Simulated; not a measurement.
Start of a relaxation of (AlAs)7/(ZnSe)7 zinc blende (110) superlattice on AlAs:

```xyz
28
Lattice="4.0512 0.0000 0.0000 0.0000 5.7272 0.0000 0.0000 0.0000 28.4006" Properties=species:S:1:pos:R:3 pbc="T T T"
Al     0.0000     0.0000     0.0000
As     2.0256     1.4318     0.0000
Al     2.0256     2.8636     2.0256
As     0.0000     4.2954     2.0256
Al     0.0000     0.0000     4.0512
As     2.0256     1.4318     4.0512
Al     2.0256     2.8636     6.0768
As     0.0000     4.2954     6.0768
Al     0.0000     0.0000     8.1024
As     2.0256     1.4318     8.1024
Al     2.0256     2.8636    10.1280
As     0.0000     4.2954    10.1280
Al     0.0000     0.0000    12.1537
As     2.0256     1.4318    12.1537
Zn     2.0256     2.8636    14.1823
Se     0.0000     4.2954    14.1823
Zn     0.0000     0.0000    16.2139
Se     2.0256     1.4318    16.2139
Zn     2.0256     2.8636    18.2455
Se     0.0000     4.2954    18.2455
Zn     0.0000     0.0000    20.2771
Se     2.0256     1.4318    20.2771
Zn     2.0256     2.8636    22.3088
Se     0.0000     4.2954    22.3088
Zn     0.0000     0.0000    24.3404
Se     2.0256     1.4318    24.3404
Zn     2.0256     2.8636    26.3720
Se     0.0000     4.2954    26.3720
```

These are PBE (plane waves to 420 eV, PAW) values and carry that method's errors. Scalar-relativistic, without spin–orbit coupling. Its k-point mesh 6×4×1, Fermi–Dirac width 0.01 eV.

Held fixed: cell quantities a, b, angles; free forces relaxed under 0.02 eV/Å.

Question: What does it relax into, and how much energy is released?

Answer: The energy falls by 0.082 eV, and the end has space group Pmm2, which the start had and the run cannot lower.

```xyz
28
Lattice="4.0512 0.0000 0.0000 0.0000 5.7272 0.0000 0.0000 0.0000 28.3747" Properties=species:S:1:pos:R:3 pbc="T T T"
Al     0.0000    -0.0219     0.0321
As     2.0256     1.3775    -0.0073
Al     2.0256     2.7796     2.0229
As     0.0000     4.2138     2.0121
Al     0.0000    -0.0767     4.0423
As     2.0256     1.3547     4.0501
Al     2.0256     2.7864     6.0713
As     0.0000     4.2184     6.0713
Al     0.0000    -0.0767     8.1003
As     2.0256     1.3547     8.0924
Al     2.0256     2.7796    10.1197
As     0.0000     4.2138    10.1305
Al     0.0000    -0.0219    12.1105
As     2.0256     1.3775    12.1499
Zn     2.0256     2.8495    14.0938
Se     0.0000     4.3439    14.1793
Zn     0.0000     0.0943    16.2050
Se     2.0256     1.5206    16.2066
Zn     2.0256     2.9477    18.2314
Se     0.0000     4.3807    18.2274
Zn     0.0000     0.0848    20.2587
Se     2.0256     1.5181    20.2587
Zn     2.0256     2.9477    22.2860
Se     0.0000     4.3807    22.2899
Zn     0.0000     0.0943    24.3123
Se     2.0256     1.5206    24.3107
Zn     2.0256     2.8495    26.4235
Se     0.0000     4.3439    26.3380
```
